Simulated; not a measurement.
W vacancy + Cu on the W site in bcc W. Method: PBE, PAW (plane waves to 420 eV).

Input:

Input:
```yaml
crystal:
  lattice:
    - [9.55286799, 0.0, 0.0]
    - [0.0, 9.55286799, 0.0]
    - [0.0, 0.0, 9.55286799]
  atoms:
    - { symbol: Cu, position: [0.1542720231, 0.1542720231, 0.1542720231] }
    - { symbol: W, position: [-0.00078955, -0.00078955, 0.3340146123] }
    - { symbol: W, position: [0.1670422647, 0.1670422647, 0.4979895869] }
    - { symbol: W, position: [0.0000833009, 0.0000833009, 0.6701372622] }
    - { symbol: W, position: [0.1647623049, 0.1647623049, 0.8381213298] }
    - { symbol: W, position: [-0.00078955, 0.3340146123, -0.00078955] }
    - { symbol: W, position: [0.1670422647, 0.4979895869, 0.1670422647] }
    - { symbol: W, position: [0.0009893253, 0.3313238148, 0.3313238148] }
    - { symbol: W, position: [0.1662807821, 0.5000051928, 0.5000051928] }
    - { symbol: W, position: [0.000214732, 0.3329507495, 0.6669399476] }
    - { symbol: W, position: [0.166972982, 0.500351975, 0.8341694679] }
    - { symbol: W, position: [0.0000833009, 0.6701372622, 0.0000833009] }
    - { symbol: W, position: [0.1647623049, 0.8381213298, 0.1647623049] }
    - { symbol: W, position: [0.000214732, 0.6669399476, 0.3329507495] }
    - { symbol: W, position: [0.166972982, 0.8341694679, 0.500351975] }
    - { symbol: W, position: [0.0003075905, 0.6673337555, 0.6673337555] }
    - { symbol: W, position: [0.1657574658, 0.8361900847, 0.8361900847] }
    - { symbol: W, position: [0.3340146123, -0.00078955, -0.00078955] }
    - { symbol: W, position: [0.4979895869, 0.1670422647, 0.1670422647] }
    - { symbol: W, position: [0.3313238148, 0.0009893253, 0.3313238148] }
    - { symbol: W, position: [0.5000051928, 0.1662807821, 0.5000051928] }
    - { symbol: W, position: [0.3329507495, 0.000214732, 0.6669399476] }
    - { symbol: W, position: [0.500351975, 0.166972982, 0.8341694679] }
    - { symbol: W, position: [0.3313238148, 0.3313238148, 0.0009893253] }
    - { symbol: W, position: [0.5000051928, 0.5000051928, 0.1662807821] }
    - { symbol: W, position: [0.3334835988, 0.3334835988, 0.3334835988] }
    - { symbol: W, position: [0.4998623108, 0.4998623108, 0.4998623108] }
    - { symbol: W, position: [0.3324233813, 0.3324233813, 0.668300621] }
    - { symbol: W, position: [0.5004899749, 0.5004899749, 0.8338061662] }
    - { symbol: W, position: [0.3329507495, 0.6669399476, 0.000214732] }
    - { symbol: W, position: [0.500351975, 0.8341694679, 0.166972982] }
    - { symbol: W, position: [0.3324233813, 0.668300621, 0.3324233813] }
    - { symbol: W, position: [0.5004899749, 0.8338061662, 0.5004899749] }
    - { symbol: W, position: [0.3329816071, 0.666788473, 0.666788473] }
    - { symbol: W, position: [0.5001348074, 0.8335811273, 0.8335811273] }
    - { symbol: W, position: [0.6701372622, 0.0000833009, 0.0000833009] }
    - { symbol: W, position: [0.8381213298, 0.1647623049, 0.1647623049] }
    - { symbol: W, position: [0.6669399476, 0.000214732, 0.3329507495] }
    - { symbol: W, position: [0.8341694679, 0.166972982, 0.500351975] }
    - { symbol: W, position: [0.6673337555, 0.0003075905, 0.6673337555] }
    - { symbol: W, position: [0.8361900847, 0.1657574658, 0.8361900847] }
    - { symbol: W, position: [0.6669399476, 0.3329507495, 0.000214732] }
    - { symbol: W, position: [0.8341694679, 0.500351975, 0.166972982] }
    - { symbol: W, position: [0.668300621, 0.3324233813, 0.3324233813] }
    - { symbol: W, position: [0.8338061662, 0.5004899749, 0.5004899749] }
    - { symbol: W, position: [0.666788473, 0.3329816071, 0.666788473] }
    - { symbol: W, position: [0.8335811273, 0.5001348074, 0.8335811273] }
    - { symbol: W, position: [0.6673337555, 0.6673337555, 0.0003075905] }
    - { symbol: W, position: [0.8361900847, 0.8361900847, 0.1657574658] }
    - { symbol: W, position: [0.666788473, 0.666788473, 0.3329816071] }
    - { symbol: W, position: [0.8335811273, 0.8335811273, 0.5001348074] }
    - { symbol: W, position: [0.6672385032, 0.6672385032, 0.6672385032] }
    - { symbol: W, position: [0.8346544499, 0.8346544499, 0.8346544499] }
  host:
    repeats: [3, 3, 3]
    atoms:
      - { symbol: W, position: [0.0, 0.0, 0.0] }
      - { symbol: W, position: [0.5, 0.5, 0.5] }
basis:
  ecutwfc: 420
  ecutrho_ratio: 4
  xc_grid: 2
kpoints:
  mp_grid: { grid: [4, 4, 4], shift: [0.5, 0.5, 0.5] }
hamiltonian:
  xc: pbe
  dispersion: none
  pseudopotentials: { kind: paw }
scf:
  n_extra_bands: 84
  occupations: { method: fermi_dirac, width: 0.05 }
checkpoint:
  read: qp0m0.run
  write: qp0m0.mesh.run
  write_every: 1000
  write_wavefunctions: false
output:
  forces: true
  eigenvalues: true
  eigenstates:
    kpoints:
      - [0.0, 0.0, 0.0]
    e_range: [-1.0, 1.0]
    localisation: true
```

Output (later SCF tables left out, long numbers rounded):

```
WARN dft: RAYON_NUM_THREADS=8 ignored (pool sized by the plan → 8); use --threads N
Pseudopotentials: kind: paw
Pseudopotential: Cu, paw, valence charge 19
Pseudopotential: W, paw, valence charge 14
Functional definition: PBE
Crystal: 53 atoms, lattice volume = 871.769 Å³
Basis set: ecut = 420 eV, 17071 PW (Γ), exchange–correlation on 128×128×128 points (8 copies of the dense FFT grid, shifted against one another)
Bands: 458, of which v1, the nominal top of the filled ones, is band 374 counted from 1 (373 counted from 0)
Symmetry: 6 space group operations
Space group: R3m (ITA 160), of the structure as read, at distance tolerance 9.6e-5 Å
k-points: 10 of 64 (time reversal used)
Initial density: read from a saved state, or passed on in memory by an earlier SCF of this step, an earlier step, the calling program or the single point that …
Stability of the state it starts from, as read at its close in the unpolarized treatment …
Initial wavefunctions: pseudopotential atomic-orbital guess
Eigensolver: davidson
Functional: x = pbe(κ = 0.804, μ = 0.219515), c = pbe(β = 0.066725)
iter 1 solved again at ethr=2.85e-8 eV; its pass at ethr=3.10e-3 eV (dr2=2.13e-4 eV) is discarded
SCF iter   1: F=—  HF=-546631.622869 eV  |F-HF|=—  |Δ(HF+E_count)|=         —  Δρ=1.46e-6  dr2=2.52e-8  ethr=2.85e-8  ⟨swp⟩=5.0  Hψ=31229  notcnv=0
all-band conjugate gradients solve this SCF's bands
preconditioner: auto → Kerker (q_TF=auto, 2.659 Å⁻¹)
SCF iter   2: F=—  HF=-546631.625062 eV  |F-HF|=—  |Δ(HF+E_count)|=   2.19e-3  Δρ=4.63e-7  dr2=4.96e-9  ethr=3.38e-12  ⟨swp⟩=5.6  Hψ=20917  notcnv=0
SCF iter   3: F=-546631.625062 eV  HF=-546631.625062 eV  |F-HF|=1.05e-9  |Δ(HF+E_count)|=  4.66e-10  Δρ=2.98e-7  dr2=2.83e-9  ethr=1.00e-12  ⟨swp⟩=1.0  Hψ=9351  notcnv=0
SCF 1 converged in 3 iterations: F = -546631.625062 eV  dr2 = 2.83e-9
NSCF: frozen V_eff on 1 k-points
SCF converged after 3 iterations
Free energy (F): -546631.625062 eV
Harris-Foulkes:  -546631.625062 eV  (|F-HF|=1.05e-9)
Internal energy: -546631.431893 eV  (E = F + TS)
E sigma→0 (E₀):  -546631.528478 eV
Entropy (-TS):   -0.193170 eV (-3.645 meV/atom)
Fermi energy:    21.382594 eV
--- Per-component energies (eV) ---
  E_band       = -5316.223064
  E_kinetic    = 23640.210209
  E_local      = -38254.555677  (includes V_loc(G=0)·N_el)
  E_nonlocal   = 404.893389
  E_hartree    = 14168.236804
  E_xc         = -13950.723648
  E_vxc        = -12506.628319  (∫ρ·V_xc dr)
  E_paw        = -446902.381925  (= ΣΔE_a)
  E_vpaw       = -6936.611198  (= ΣTr[D̂ρ^β])
  E_aug_tail   = -0.003013  (compensation charges beyond the density's cutoff)
  E_ewald      = -85737.108031
  E_smearing   = -0.193170  (= −TS)
  E_closure    = 0.000000  (closes the sum)
  Σ components = -546631.625062   (vs F -546631.625062, Δ=0.00e0)
  [band-id]    e_kinetic+e_local+e_nonlocal+2·e_hartree+e_vxc+e_vpaw+e_augmentation_tail = -5316.221002   (vs E_band -5316.223064, Δ=2.06e-3)
--- Forces (eV/Å), atoms counted from 1 ---
  atom   1  Cu    -0.00786302    -0.00786302    -0.00786302
  atom   2  W      0.00375528     0.00375528     0.00367829
  atom   3  W      0.00030779     0.00030779    -0.00171069
  atom   4  W     -0.00165655    -0.00165655    -0.00224890
  atom   5  W     -0.00024863    -0.00024863     0.00048125
  atom   6  W      0.00375528     0.00367829     0.00375528
  atom   7  W      0.00030779    -0.00171069     0.00030779
  atom   8  W      0.00487768    -0.00191921    -0.00191921
  atom   9  W     -0.00082306    -0.00167103    -0.00167103
  atom  10  W      0.00070099    -0.00034502     0.00088806
  atom  11  W     -0.00031292     0.00028135     0.00218280
  atom  12  W     -0.00165655    -0.00224890    -0.00165655
  atom  13  W     -0.00024863     0.00048125    -0.00024863
  atom  14  W      0.00070099     0.00088806    -0.00034502
  atom  15  W     -0.00031292     0.00218280     0.00028135
  atom  16  W      0.00047953     0.00136113     0.00136113
  atom  17  W     -0.00356998    -0.00372436    -0.00372436
  atom  18  W      0.00367829     0.00375528     0.00375528
  atom  19  W     -0.00171069     0.00030779     0.00030779
  atom  20  W     -0.00191921     0.00487768    -0.00191921
  atom  21  W     -0.00167103    -0.00082306    -0.00167103
  atom  22  W     -0.00034502     0.00070099     0.00088806
  atom  23  W      0.00028135    -0.00031292     0.00218280
  atom  24  W     -0.00191921    -0.00191921     0.00487768
  atom  25  W     -0.00167103    -0.00167103    -0.00082306
  atom  26  W      0.00492670     0.00492670     0.00492670
  atom  27  W     -0.00504421    -0.00504421    -0.00504421
  atom  28  W     -0.00025876    -0.00025876     0.00619480
  atom  29  W     -0.00069805    -0.00069805    -0.00004923
  atom  30  W     -0.00034502     0.00088806     0.00070099
  atom  31  W      0.00028135     0.00218280    -0.00031292
  atom  32  W     -0.00025876     0.00619480    -0.00025876
  atom  33  W     -0.00069805    -0.00004923    -0.00069805
  atom  34  W      0.00056789     0.00178620     0.00178620
  atom  35  W      0.00272202    -0.00073126    -0.00073126
  atom  36  W     -0.00224890    -0.00165655    -0.00165655
  atom  37  W      0.00048125    -0.00024863    -0.00024863
  atom  38  W      0.00088806     0.00070099    -0.00034502
  atom  39  W      0.00218280    -0.00031292     0.00028135
  atom  40  W      0.00136113     0.00047953     0.00136113
  atom  41  W     -0.00372436    -0.00356998    -0.00372436
  atom  42  W      0.00088806    -0.00034502     0.00070099
  atom  43  W      0.00218280     0.00028135    -0.00031292
  atom  44  W      0.00619480    -0.00025876    -0.00025876
  atom  45  W     -0.00004923    -0.00069805    -0.00069805
  atom  46  W      0.00178620     0.00056789     0.00178620
  atom  47  W     -0.00073126     0.00272202    -0.00073126
  atom  48  W      0.00136113     0.00136113     0.00047953
  atom  49  W     -0.00372436    -0.00372436    -0.00356998
  atom  50  W      0.00178620     0.00178620     0.00056789
  atom  51  W     -0.00073126    -0.00073126     0.00272202
  atom  52  W     -0.00163518    -0.00163518    -0.00163518
  atom  53  W     -0.00037991    -0.00037991    -0.00037991
  max |Σ_I F_I| component: 3.97e-7 eV/Å
--- Band table (eV; the first three rows and the last of 10) ---
  k-point 0: bands = [bands 363 to 384 of 458] ["20.4561", "20.4561", "20.4971", "20.5618", "20.5618", "20.6369", "20.8566", "20.8768", "20.8768", "21.2264", "21.2264", "21.3506", "21.4807", "21.4807", "21.5147", "21.5572", "21.5572", "21.5635", "21.7579", "21.7579", "21.8570", "21.8570"]
  k-point 1: bands = [bands 363 to 384 of 458] ["20.5217", "20.6336", "20.7739", "20.7761", "20.8276", "20.8929", "20.9038", "20.9555", "20.9975", "21.0350", "21.1014", "21.1903", "21.3489", "21.4438", "21.5194", "21.5340", "21.6891", "21.7525", "21.8675", "21.8835", "21.9992", "22.0208"]
  k-point 2: bands = [bands 363 to 384 of 458] ["20.6091", "20.6108", "20.7375", "20.7570", "20.8143", "20.8835", "20.9497", "20.9782", "21.0189", "21.0341", "21.1012", "21.1830", "21.3777", "21.3808", "21.5116", "21.5953", "21.6112", "21.6556", "21.8090", "21.9377", "21.9899", "21.9988"]
  k-point 9: bands = [bands 363 to 384 of 458] ["20.7147", "20.8674", "20.9614", "21.0339", "21.1135", "21.1397", "21.2183", "21.2957", "21.3715", "21.3912", "21.4040", "21.4615", "21.4872", "21.5730", "21.6467", "21.7499", "21.8758", "21.8955", "21.9311", "21.9516", "21.9893", "22.1732"]
```
